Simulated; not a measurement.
**What biaxial strain −1.00 %, plane normal [001], relaxed out of plane does to BN**

Base system: BN in the zinc blende structure (space group F-43m, No. 216; a = 3.606 Å). Axes: x, y, z lie along the cube axes.

Perturbation: compressive biaxial strain of 1.00 % in the plane normal to [001], as in epitaxy on a mismatched substrate; the out-of-plane cell vector and the atoms relax.

The values are results of an electronic-structure code, PBEsol, PAW, cutoff 420 eV, scalar-relativistic without spin-orbit coupling, not measurements. k-mesh 16×16×16 (Γ-centred); smearing 0.05 eV (Fermi–Dirac).

The volume per atom decreases by 0.09 Å³, from 5.86 Å³ to 5.77 Å³ and the space group becomes I-4m2 (No. 119) (base: F-43m (No. 216)). The shortest interatomic distance shrinks by 0.008 Å (1.561 Å → 1.553 Å) and the energy goes up by 3.3 meV/atom. The band gap drops by 0.12 eV, from 4.30 eV to 4.18 eV and the gap character comes out as indirect, Γ → X. The electron mass becomes 0.87 mₑ along k, 0.29 mₑ across (at X) (base: 0.89 mₑ along k, 0.29 mₑ across (at X)) and the valence-band top at Γ (three highest levels, from the VBM) changes from 0.00, 0.00, 0.00 eV to 0.00, 0.00, -0.15 eV. The valley order (the lowest conduction-band minima on the path, energy above the VBM, named in the base's zone) becomes X along [010] 4.18 eV; X along [001] 4.44 eV (base: X along ⟨100⟩ 4.30 eV) and the out-of-plane strain comes out as +0.46 %. The ratio −ε⊥/ε∥ is 0.46 and the mean in-plane stress (compression positive) amounts to +9.2 GPa.

Masses are band curvatures over ±0.01 Å⁻¹ around the edge. Along k means along the line from Γ to the band edge. No phonon test of stability was made. k-point labels follow each cell's own Brillouin zone.
